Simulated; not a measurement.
Base system: K₂S in the anti-fluorite structure (space group Fm-3m, No. 225; a = 7.462 Å). Axes: x, y, z lie along the cube axes.

Method: PBE (PAW; 420 eV plane waves; no spin-orbit coupling).

For the base:

```
Item                  Result
-------------------  -------
Smallest direct gap  2.50 eV
```

It is then changed as follows: biaxial strain −2.50 %, plane normal [001], relaxed out of plane (Cartesian); in-plane vectors clamped, the third vector and the atoms free.

Problem. What happens to the out-of-plane strain?

Solution. The out-of-plane strain is +1.61 %.

Problem. How does this affect the smallest direct gap?

Solution. The smallest direct gap grows by 0.10 eV (2.50 eV → 2.60 eV).

Whether these cells are dynamically stable was not tested.
